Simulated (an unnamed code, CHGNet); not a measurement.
For MgCl₂ (R-3m, No. 166), the machine-learned potential CHGNet 0.3.0 (trained on PBE and PBE+U data) gives:

| Quantity | Result |
|---|---|
| lattice parameter a | 3.708 Å |
| lattice parameter c | 19.068 Å |

### Question
What does r²SCAN+rVV10 in the unnamed code (PAW) give for the same quantities?

### Answer

- lattice constant a: 3.625 Å (shrinks by 2.2 %)
- lattice parameter c: 17.517 Å (decreases by 8.1 %)

Changes are worked out from the printed values.

Unless a cell is named, each level is at its own relaxed cell (CHGNet 0.3.0 25.23, r²SCAN+rVV10 22.15 Å³/atom).

Caveats: the relaxation could not lower the start's symmetry, so the cell can be a saddle point above a distorted one (CHGNet 0.3.0, r²SCAN+rVV10). The unnamed code's density-functional and Hartree–Fock values are scalar-relativistic unless marked +SOC, with PAW data made under PBE.

The unnamed code is a program for electronic structure.
